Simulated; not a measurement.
Start of a relaxation of (ZnS)4/(ZnSe)11 zinc blende (111) superlattice on ZnS:

```
CELL_PARAMETERS angstrom
      3.84922     0.00000     0.00000
     -1.92461     3.33352     0.00000
      0.00000     0.00000    50.26978
ATOMIC_POSITIONS crystal
  Zn 0.00000 0.00000 0.00000
  S  0.00000 0.00000 0.04689
  Zn 0.33333 0.66667 0.06252
  S  0.33333 0.66667 0.10941
  Zn 0.66667 0.33333 0.12504
  S  0.66667 0.33333 0.17193
  Zn 0.00000 0.00000 0.18756
  S  0.00000 0.00000 0.23445
  Zn 0.33333 0.66667 0.25008
  Se 0.33333 0.66667 0.30121
  Zn 0.66667 0.33333 0.31825
  Se 0.66667 0.33333 0.36938
  Zn 0.00000 0.00000 0.38643
  Se 0.00000 0.00000 0.43756
  Zn 0.33333 0.66667 0.45460
  Se 0.33333 0.66667 0.50573
  Zn 0.66667 0.33333 0.52278
  Se 0.66667 0.33333 0.57391
  Zn 0.00000 0.00000 0.59095
  Se 0.00000 0.00000 0.64208
  Zn 0.33333 0.66667 0.65913
  Se 0.33333 0.66667 0.71026
  Zn 0.66667 0.33333 0.72730
  Se 0.66667 0.33333 0.77843
  Zn 0.00000 0.00000 0.79548
  Se 0.00000 0.00000 0.84661
  Zn 0.33333 0.66667 0.86365
  Se 0.33333 0.66667 0.91478
  Zn 0.66667 0.33333 0.93183
  Se 0.66667 0.33333 0.98296
```

Level of theory: PBE (plane waves to 420 eV, PAW). No spin–orbit coupling. Its k-point mesh 9×9×1, Fermi–Dirac width 0.01 eV.

Held fixed: cell quantities a, b, angles; free forces relaxed under 0.02 eV/Å.

**Question.** What does it relax into, and how much energy is released?

**Answer.** The energy falls by 0.357 eV, and the end has space group P3m1, which the start had and the run cannot lower.

```
CELL_PARAMETERS angstrom
      3.84922     0.00000     0.00000
     -1.92461     3.33352     0.00000
      0.00000     0.00000    50.16571
ATOMIC_POSITIONS crystal
  Zn 0.00000 0.00000 0.00055
  S  0.00000 0.00000 0.04728
  Zn 0.33333 0.66667 0.06301
  S  0.33333 0.66667 0.10995
  Zn 0.66667 0.33333 0.12563
  S  0.66667 0.33333 0.17258
  Zn 0.00000 0.00000 0.18828
  S  0.00000 0.00000 0.23528
  Zn 0.33333 0.66667 0.25100
  Se 0.33333 0.66667 0.30027
  Zn 0.66667 0.33333 0.31930
  Se 0.66667 0.33333 0.36837
  Zn 0.00000 0.00000 0.38740
  Se 0.00000 0.00000 0.43648
  Zn 0.33333 0.66667 0.45552
  Se 0.33333 0.66667 0.50460
  Zn 0.66667 0.33333 0.52364
  Se 0.66667 0.33333 0.57272
  Zn 0.00000 0.00000 0.59176
  Se 0.00000 0.00000 0.64084
  Zn 0.33333 0.66667 0.65988
  Se 0.33333 0.66667 0.70896
  Zn 0.66667 0.33333 0.72801
  Se 0.66667 0.33333 0.77709
  Zn 0.00000 0.00000 0.79613
  Se 0.00000 0.00000 0.84521
  Zn 0.33333 0.66667 0.86426
  Se 0.33333 0.66667 0.91334
  Zn 0.66667 0.33333 0.93238
  Se 0.66667 0.33333 0.98143
```
